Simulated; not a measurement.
## LiTaO3 under a change: biaxial strain −1.36 %, plane normal [001], relaxed out of plane

Take LiTaO3 (space group R3c, No. 161) as the base.

```
LiTaO3
1.0
    2.56833     1.48282     4.60031
   -2.56833     1.48282     4.60031
    0.00000    -2.96565     4.60031
Li Ta O
2 2 6
Direct
  0.70482   0.70482   0.70482
  0.20482   0.20482   0.20482
  0.98786   0.98786   0.98786
  0.48786   0.48786   0.48786
  0.62250   0.87186   0.26267
  0.87186   0.26267   0.62250
  0.26267   0.62250   0.87186
  0.76267   0.37186   0.12250
  0.37186   0.12250   0.76267
  0.12250   0.76267   0.37186
```

Cartesian axes are those of the cell as printed.

Now apply this change: biaxial strain −1.36 %, plane normal [001], relaxed out of plane (Cartesian); in-plane vectors clamped, the third vector and the atoms free.

Computed with r2SCAN, no SOC. Γ-centred 8×8×8 mesh, Fermi–Dirac width 0.05 eV.

| quantity | base | changed | shift |
|---|---|---|---|
| space group | R3c (No. 161) | R3c (No. 161) | – |
| shortest interatomic distance | 1.911 Å | 1.906 Å | -0.005 Å |
| energy relative to the base (free energy F) | 0 meV/atom | +3.1 meV/atom | +3.1 meV/atom |
| band gap (an upper bound: an edge found on the path is not a true extremum; both cells) | 4.36 eV | 4.40 eV | +0.04 eV |
| out-of-plane strain | – | +0.83 % | – |
| ratio −ε⊥/ε∥ | – | 0.61 | – |

Spin-orbit coupling, missing from the scalar runs, can matter with Ta. Whether these cells are dynamically stable was not tested.
